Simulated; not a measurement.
Antifluorite Li2S: elastic constant C11 by level of theory

No measured value is used here.

| level (code) | value (GPa) | cell (Å³/atom) |
|---|---|---|
| PBE | ? | 15.48 |
| r²SCAN | 88.2 | 15.35 |
| HSE06 | 88.8 | 15.21 |

Q: Complete the blanks.

A: 
- PBE, value (GPa): 84.2

Each level is taken at its own relaxed cell. Cutoffs and k meshes differ between the levels. The program's density-functional and Hartree–Fock values are scalar-relativistic unless marked +SOC, with PAW data made under PBE.
